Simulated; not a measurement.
# Unnamed-code run on KVF3 (P4mm, 5 atoms in the cell): self-consistent single point

Method: LDA (PW92), default PAW files made with PBE (plane waves; the unnamed code).

Input:

Unnamed-code input:
```yaml
# KVF3
crystal:
  lattice:
    - [4.150007, 0.000000, 0.000000]
    - [0.000000, 4.150007, 0.000000]
    - [0.000000, 0.000000, 4.150007]
  atoms:
    - { symbol: K, position_ang: [0.000000, 0.000000, 0.049999] }
    - { symbol: V, position_ang: [2.075003, 2.075003, 2.075003], spin: 2.0 }
    - { symbol: F, position_ang: [0.000000, 2.075003, 2.075003] }
    - { symbol: F, position_ang: [2.075003, 0.000000, 2.075003] }
    - { symbol: F, position_ang: [2.075003, 2.075003, 0.000000] }
basis:
  ecutwfc: 420.0
kpoints:
  mp_grid:
    grid: [6, 6, 6]
hamiltonian:
  xc: lda
  pseudopotentials:
    kind: paw
magnetization:
  spin_polarized: true
scf:
  occupations:
    method: fermi_dirac
    width: 0.01
output:
  forces: true
  eigenvalues: true
  stress: true
```

Output (repeated stretches shortened):

```
WARN dft: RAYON_NUM_THREADS=1 ignored (pool sized by the plan → 1); use --threads N
Pseudopotentials: kind: paw
Pseudopotential: K, paw, valence charge 9
Pseudopotential: V, paw, valence charge 13
Pseudopotential: F, paw, valence charge 7
Crystal: 5 atoms, lattice volume = 71.474 Å³
Basis set: ecut = 420 eV, 1365 PW (Γ)
Bands: 28, of which v1, the nominal top of the filled ones, is band 22 counted from 1 (21 counted from 0)
Symmetry: 8 space group operations
Space group: P4mm (ITA 99), of the structure as read, at distance tolerance 4.2e-5 Å
Magnetic group: BNS 99.163 (UNI 823), of the structure as read, at distance tolerance 4.2e-5 Å
k-points: 40 of 216 (time reversal used)
PAW frozen core: K, regenerated for the run's functional, and the local potential with it
PAW frozen core: V, regenerated for the run's functional, and the local potential with it
PAW frozen core: F, regenerated for the run's functional, and the local potential with it
Initial density: superposition of atomic densities (chi_scale 0.1, normalization cell, long waves kept (reshape's long-wave potential 0.00 eV rms))
Starting moments: Σ|m| = 2 μB on 1 of 5 sites
Initial wavefunctions: pseudopotential atomic-orbital guess
Eigensolver: davidson
Functional: x = slater, c = lda
SCF iter   1: F=—  HF=-6748.437305 eV  |F-HF|=—  |Δ(HF+E_count)|=         —  Δρ=1.47e-1 (↑1.47e-1 ↓9.46e-2)  dr2=3.27e1  dr2_m=1.69e0  M=3.000 μB ∫|m|=3.113 μB  β_m=0.30  ethr=3.10e-3  ⟨swp⟩=6.5  Hψ=9371  notcnv=0
Mixer restart at iter 1: flushing history
all-band conjugate gradients solve this SCF's bands
preconditioner: auto → Resta (q_TF=auto, 2.507 Å⁻¹)
spin=Collinear: Resta preconditioning applied to the charge; magnetization (m = ρ↑ − ρ↓) channel mixes plain (no charge-response kernel on spin).
SCF iter   2: F=—  HF=-6743.557618 eV  |F-HF|=—  |Δ(HF+E_count)|=    4.88e0  Δρ=6.00e-2 (↑6.00e-2 ↓2.46e-2)  dr2=4.20e0  dr2_m=5.65e-1  M=3.000 μB ∫|m|=3.055 μB  β_m=0.37  ethr=3.10e-3  ⟨swp⟩=3.5  Hψ=5411  notcnv=0  defer=141
SCF iter   3: F=—  HF=-6742.661930 eV  |F-HF|=—  |Δ(HF+E_count)|=   8.96e-1  Δρ=2.44e-2 (↑2.44e-2 ↓1.21e-2)  dr2=7.37e-1  dr2_m=9.16e-2  M=3.000 μB ∫|m|=3.043 μB  β_m=0.58  ethr=3.10e-3  ⟨swp⟩=2.8  Hψ=4776  notcnv=0  defer=140
SCF iter   4: F=—  HF=-6742.359455 eV  |F-HF|=—  |Δ(HF+E_count)|=   3.02e-1  Δρ=6.72e-3 (↑6.72e-3 ↓4.73e-3)  dr2=5.59e-2  dr2_m=2.61e-3  M=3.000 μB ∫|m|=3.042 μB  β_m=0.78  ethr=1.71e-3  ⟨swp⟩=2.9  Hψ=4602  notcnv=0  defer=143
SCF iter   5: F=—  HF=-6742.360120 eV  |F-HF|=—  |Δ(HF+E_count)|=   6.65e-4  Δρ=1.01e-3 (↑1.01e-3 ↓9.49e-4)  dr2=3.20e-3  dr2_m=1.38e-5  M=3.000 μB ∫|m|=3.043 μB  β_m=0.88  ethr=1.30e-4  ⟨swp⟩=3.0  Hψ=4318  notcnv=0  defer=143
SCF iter   6: F=—  HF=-6742.359827 eV  |F-HF|=—  |Δ(HF+E_count)|=   2.93e-4  Δρ=6.45e-4 (↑6.45e-4 ↓2.73e-4)  dr2=3.75e-4  dr2_m=3.91e-5  M=3.000 μB ∫|m|=3.043 μB  β_m=0.94  ethr=7.45e-6  ⟨swp⟩=3.0  Hψ=4323  notcnv=0  defer=143
SCF iter   7: F=—  HF=-6742.359843 eV  |F-HF|=—  |Δ(HF+E_count)|=   1.57e-5  Δρ=1.81e-4 (↑1.81e-4 ↓1.71e-4)  dr2=5.04e-5  dr2_m=1.95e-6  M=3.000 μB ∫|m|=3.043 μB  β_m=0.89  ethr=8.71e-7  ⟨swp⟩=2.0  Hψ=4325  notcnv=0  defer=143
SCF iter   8: F=—  HF=-6742.359828 eV  |F-HF|=—  |Δ(HF+E_count)|=   1.47e-5  Δρ=6.38e-5 (↑6.07e-5 ↓6.38e-5)  dr2=6.40e-6  dr2_m=1.08e-7  M=3.000 μB ∫|m|=3.043 μB  β_m=0.81  ethr=1.17e-7  ⟨swp⟩=2.0  Hψ=3902  notcnv=0  defer=143
SCF iter   9: F=—  HF=-6742.359827 eV  |F-HF|=—  |Δ(HF+E_count)|=   1.28e-6  Δρ=2.55e-5 (↑2.41e-5 ↓2.55e-5)  dr2=1.08e-6  dr2_m=1.42e-8  M=3.000 μB ∫|m|=3.043 μB  β_m=0.74  ethr=1.49e-8  ⟨swp⟩=2.1  Hψ=3452  notcnv=0  defer=143
SCF iter  10: F=—  HF=-6742.359827 eV  |F-HF|=—  |Δ(HF+E_count)|=   2.14e-7  Δρ=5.38e-6 (↑5.38e-6 ↓4.91e-6)  dr2=8.40e-8  dr2_m=3.33e-9  M=3.000 μB ∫|m|=3.043 μB  β_m=0.87  ethr=2.52e-9  ⟨swp⟩=2.1  Hψ=3267  notcnv=0  defer=143
SCF iter  11: F=-6742.359827 eV  HF=-6742.359827 eV  |F-HF|=1.72e-9  |Δ(HF+E_count)|=   1.93e-8  Δρ=1.13e-6 (↑1.13e-6 ↓1.05e-6)  dr2=5.17e-9  dr2_m=1.69e-11  M=3.000 μB ∫|m|=3.043 μB  ethr=1.95e-10  ⟨swp⟩=8.1  Hψ=9084  notcnv=0
SCF 1 converged in 11 iterations: F = -6742.359827 eV  dr2 = 5.17e-9
SCF converged after 11 iterations
Magnetization: 3.0000 μB (23.0000 up, 20.0000 down)
Absolute magnetization: 3.0468 μB (∫|ρ↑−ρ↓|, with the PAW one-centre terms)
Spin contamination: 0.0040 ħ² per cell (⟨S²⟩ above its minimum at these occupations)
Per-site moments (μB) at R_I (Å): [(0.0050051310000820215, 1.195985453347192), (2.19757069914048, 0.8559387375000002), (0.03346348446420989, 0.85593894375), (0.03346348446421027, 0.85593894375), (0.033480211837028755, 0.8559387375000002)]
Free energy (F): -6742.359827 eV
Harris-Foulkes:  -6742.359827 eV  (|F-HF|=1.72e-9)
Internal energy: -6742.359827 eV  (E = F + TS)
E sigma→0 (E₀):  -6742.359827 eV
Fermi energy:    8.821589 eV
--- Per-component energies (eV) ---
  E_band       = -425.029004
  E_kinetic    = 1202.289228
  E_local      = -3708.690201  (includes V_loc(G=0)·N_el)
  E_nonlocal   = 209.216524
  E_hartree    = 1467.986701
  E_xc         = -493.578385
  E_vxc        = -627.836162  (∫ρ·V_xc dr)
  E_paw        = -2371.096696  (= ΣΔE_a)
  E_vpaw       = -435.989794  (= ΣTr[D̂ρ^β])
  E_aug_tail   = 0.006220  (compensation charges beyond the density's cutoff)
  E_ewald      = -3049.436624
  E_core_change = 0.943405  (= ΣΔE_core)
  E_smearing   = -0.000000  (= −TS)
  E_closure    = -0.000000  (closes the sum)
  Σ components = -6742.359827   (vs F -6742.359827, Δ=0.00e0)
--- Forces (eV/Å), atoms counted from 1 ---
  atom   1  K     -0.00000000     0.00000000    -0.03421601
  atom   2  V     -0.00000000     0.00000000     0.04018923
  atom   3  F      0.00000000     0.00000000    -0.00921754
  atom   4  F      0.00000000     0.00000000    -0.00921754
  atom   5  F     -0.00000000     0.00000000     0.01246030
  max |Σ_I F_I| component: 1.57e-6 eV/Å
--- Stress (GPa, compression-positive) ---
       -6.846454       0.000000      -0.000000
        0.000000      -6.846454       0.000000
       -0.000000       0.000000      -6.845758
  P = ⅓ Tr σ = -6.8462 GPa (-68.462 kbar)
  The stress holds the Pulay correction. Without it, at fixed plane waves, as pw.x and ABINIT print it: P = -7.5711 GPa
--- Band table (eV; the first three rows and the last of 80) ---
  k-point 0 ↑: bands = ["-56.1948", "-30.4385", "-30.4385", "-30.4383", "-22.8591", "-17.0576", "-16.6609", "-16.6595", "-6.5437", "-6.5437", "-6.5430", "0.4638", "0.4638", "0.4642", "1.8102", "1.8108", "1.8108", "2.0066", "2.0067", "2.0067", [...]
  k-point 1 ↑: bands = ["-56.1947", "-30.4458", "-30.4383", "-30.4383", "-22.8550", "-17.0273", "-16.6594", "-16.6490", "-6.5459", "-6.5355", "-6.5355", "0.3086", "0.4876", "0.4876", "1.7234", "1.7234", "1.7245", "1.7592", "1.9566", "1.9566", [...]
  k-point 2 ↑: bands = ["-56.1946", "-30.4607", "-30.4380", "-30.4380", "-22.8466", "-16.9773", "-16.6565", "-16.6160", "-6.5513", "-6.5189", "-6.5189", "-0.0296", "0.5488", "0.5488", "1.2856", "1.5116", "1.5116", "1.6615", "1.8923", "1.8923", [...]
  k-point 39 ↓: bands = ["-53.6588", "-28.0159", "-28.0159", "-28.0156", "-22.8185", "-16.4905", "-16.4905", "-16.4882", "-6.6753", "-6.6746", "-6.6746", "-0.6335", "0.3964", "0.3975", "0.7730", "0.7735", "0.7735", "2.4446", "2.4464", "2.4464", [...]
```

The run converged in 11 iterations.

The starting cell comes from a database of computed structures (which also holds hypothetical and non-ambient phases and stackings), without a prior relaxation at this level. Its lattice was rescaled by up to half a per cent. One atom was moved a little off its site on purpose. With one magnetic atom in the cell only a parallel order is possible. With a pressure of about -7 GPa the cell is away from its equilibrium volume at this level. The unnamed code's pressure includes its estimate of the finite-basis (Pulay) stress. Without the estimate this run gives -7.57 GPa.
